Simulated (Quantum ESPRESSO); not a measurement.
## Several settings converged on NaI (Fm-3m, 2 atoms in the cell)

```
NaI
1.0
   -3.24471     0.00000     3.24471
    0.00000     3.24471     3.24471
   -3.24471     3.24471     0.00000
Na I
1 1
Cartesian
  0.00000   0.00000   0.00000
 -3.24471   3.24471   3.24471
```

Base method: LDA (PZ), GBRV 1.5 ultrasoft (LDA) pseudopotentials (plane waves; Quantum ESPRESSO).

Base settings: ecutwfc = 40 Ry; ecutrho = 200 Ry; occupations = smearing; smearing = fermi-dirac; degauss = 0.000734986 Ry; potentials = {Na: na_lda_v1.5.uspp.F.UPF, I: i_lda_v1.uspp.F.UPF}; K_POINTS = automatic 7 7 7 0 0 0; conv_thr = 1e-10 Ry; mixing_beta = 0.4.

The count of work is k-points × plane waves × bands × iterations; it is no time. 

**Zone-centre phonons against the mesh**

In this ladder: occupations = fixed; smearing = default; degauss = default; nbnd = 12; ph.x.tr2_ph = 1e-14; ph.x.fildyn = dyn.G; ph.x.epsil = true; dynmat.x.fildyn = dyn.G; dynmat.x.asr = crystal.

Frequencies are those of the unrelaxed cell, without the LO-TO term of polar crystals.

Only quantities that move along the ladder and can be compared are tabulated.

```tsv
K_POINTS	highest zone-centre frequency (cm⁻¹)	largest Born charge (mean of the diagonal) (e)	mean ε∞
automatic 3 3 3 0 0 0	94.0	1.440	4.280
automatic 5 5 5 0 0 0	95.4	1.228	3.543
automatic 10 10 10 0 0 0	95.5	1.211	3.453
automatic 13 13 13 0 0 0	95.5	1.210	3.450
```

Coarsest K_POINTS that holds the highest zone-centre frequency within 1 cm⁻¹ of the last step, with all finer ones: automatic 5 5 5 0 0 0; the step before is off by 1.5 cm⁻¹.

Coarsest K_POINTS that holds the largest Born charge (mean of the diagonal) within 0.01 e of the last step, with all finer ones: automatic 10 10 10 0 0 0; the step before is off by 0.018 e.

Coarsest K_POINTS that holds the mean ε∞ within 0.2 of the last step, with all finer ones: automatic 5 5 5 0 0 0; the step before is off by 0.83.

**The force threshold of a relaxation**

On NaI (I4mm, 2 atoms in the cell): one atom moved by 0.15 angstrom.

In this ladder: calculation = relax; tprnfor = default; tstress = default.

The mesh stays at the base's, so the ladder's end is converged at best in this setting alone.

Only quantities that move along the ladder and can be compared are tabulated.

| forc_conv_thr | free energy less the last step's (meV/atom) | largest force left (eV/Å) | relaxation steps |
|---|---|---|---|
| 0.0078 Ry/bohr | 3.95 | 0.1107 | 0 |
| 0.0019 Ry/bohr | 0.00 | 0.0015 | 8 |
| 0.00078 Ry/bohr | 0.00 | 0.0015 | 8 |
| 0.00019 Ry/bohr | 0.00 | 0.0015 | 8 |
| 3.9e-05 Ry/bohr | 0.00 | 0.0001 | 9 |

Coarsest forc_conv_thr that holds the free energy within 1 meV/atom of the last step, with all finer ones: 0.0019 Ry/bohr; the step before is off by 4.0 meV/atom.

Coarsest forc_conv_thr that holds the largest force left within 0.01 eV/Å of the last step, with all finer ones: 0.0019 Ry/bohr; the step before is off by 0.11 eV/Å.

**The size of the supercell around a displaced atom**

On NaI (Fm-3m, 4 atoms in the cell), and larger cells.

Steps: 2 x 1 x 1 supercell, one I atom moved by 0.02 angstrom along z; 2 x 2 x 1 supercell, one I atom moved by 0.02 angstrom along z; and so on, with the mesh thinned in proportion.

Only quantities that move along the ladder and can be compared are tabulated.

| atoms | largest change of a force by the displacement (eV/Å) | count of work / last |
|---|---|---|
| 4 | 0.0204 | 0.43 |
| 8 | 0.0256 | 0.42 |
| 16 | 0.0253 | 1.0 |

Smallest size that holds the largest change of a force by the displacement within 0.001 eV/Å of the last step, with all finer ones: 8, at 0.42 of the last step's count of work; the step before is off by 0.0049 eV/Å.

On the base run: the starting cell has typed, rounded lattice constants, without a prior relaxation at this level. Its lattice was rescaled by up to half a per cent.
